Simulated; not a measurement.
Take CsSnBr₃ in the cubic perovskite structure (space group Pm-3m, No. 221; a = 5.896 Å) as the base. Axes: x, y, z lie along the cube axes.

Calculations: PBE (plane waves to 420 eV, PAW, no spin-orbit coupling), earlier PAW set.

Strains are applied to the cell and any free atomic positions relax; under biaxial strain the out-of-plane vector relaxes too.

One change was made to it. Results:

| quantity | base | after |
|---|---|---|
| band gap | 0.65 eV | 0.56 eV |
| energy relative to the base (free energy F) | 0 meV/atom | +4.0 meV/atom |

Problem. Which change produced these results?
A. tensor shear ε_yz = +3.89 %
B. isotropic strain −4.54 %
C. biaxial strain +1.87 %, plane normal [110], relaxed out of plane
D. biaxial strain −3.18 %, plane normal [110], relaxed out of plane
E. uniaxial strain ε_xx = −1.06 %

Solution. A, tensor shear ε_yz = +3.89 %. For comparison, the energy relative to the base in the other runs: biaxial strain −3.18 %, plane normal [110], relaxed out of plane gives +9.1 meV/atom; isotropic strain −4.54 % gives +54 meV/atom; uniaxial strain ε_xx = −1.06 % gives +0.6 meV/atom; biaxial strain +1.87 %, plane normal [110], relaxed out of plane gives +2.7 meV/atom.

A case with no gap was solved on a k-mesh chosen for an insulator, which is coarse for it. No phonon test of stability was made. The final runs are not spin-polarised. Many cubic perovskites are stable only at high temperature; tilts and polar distortions were not tested.

The program is a quantum-chemistry and plane-wave code.
